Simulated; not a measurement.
The slab is alpha-Al2O3(0001), fully hydroxylated, (sqrt3 x sqrt3)R30 cell, 3 oxygen layers, lowest OH layer fixed; cell 8.3 x 8.3 Å at 120°; about 4 Å thick over the host's atoms, 18 atoms held. Calculation: PBE-D3(BJ) (plane waves to 420 eV, PAW). Sampling: 1x1x1 k points. The slab states were run without spin polarisation. No Hubbard U. A thicker slab, a larger cell or a denser mesh can move such energies by a tenth of an eV or more. All energies are electronic energies at 0 K, without vibrations.

Step: H2O attacks the fragment of NbCl5 (once exchanged) and HCl forms, starting from the surface left by an earlier step (NbCl5 exchanges a ligand with a surface O-H group and HCl forms), after HCl has left. Start, atoms near the reaction:

```
atom     x (Å)  y (Å)   z (Å)
------  ------  -----  ------
O(1)    -1.775  2.830   6.265
O(3)    -3.847  4.145   6.349
O(6)    -1.625  5.449   6.074
O(7)    -3.974  1.531   6.285
H(49)   -0.818  2.822   6.480
H(54)   -1.651  5.229   7.029
H(55)   -4.665  2.124   5.907
Nb(a0)  -3.556  3.100   7.918
Cl(a1)  -1.784  4.466   8.857
Cl(a3)  -5.439  1.791   8.736
Cl(a4)  -4.976  4.861   8.874
Cl(a5)  -2.173  1.240   8.780
O(b0)   -3.584  2.969  10.558
H(b1)   -3.523  3.907  10.814
H(b2)   -2.711  2.580  10.753
```

An image on its path:

```
atom     x (Å)  y (Å)   z (Å)
------  ------  -----  ------
O(1)    -1.748  2.882   6.262
O(3)    -3.809  4.180   6.321
O(6)    -1.631  5.497   5.977
O(7)    -3.920  1.566   6.344
H(49)   -0.790  2.866   6.473
H(54)   -1.680  5.413   6.958
H(55)   -4.655  2.127   6.005
Nb(a0)  -3.403  3.201   7.916
Cl(a1)  -1.540  5.041   8.735
Cl(a3)  -5.089  1.825   8.880
Cl(a4)  -4.860  4.923   8.817
Cl(a5)  -1.781  1.491   8.756
O(b0)   -3.074  3.408  10.299
H(b1)   -2.600  4.275  10.252
H(b2)   -2.349  2.764  10.439
```

**Question.** Which atoms feel the largest forces, and does the image come before the top or after it?

**Answer.** 
```tsv
atom	Fx	Fy	Fz (eV/Å)
Cl(a1)	-0.11	-0.40	-0.09
H(b1)	-0.14	-0.09	0.21
O(b0)	-0.12	-0.10	0.16
```
The image lies before the top, +0.39 eV over the start.

Here NbCl5 is the monomer.
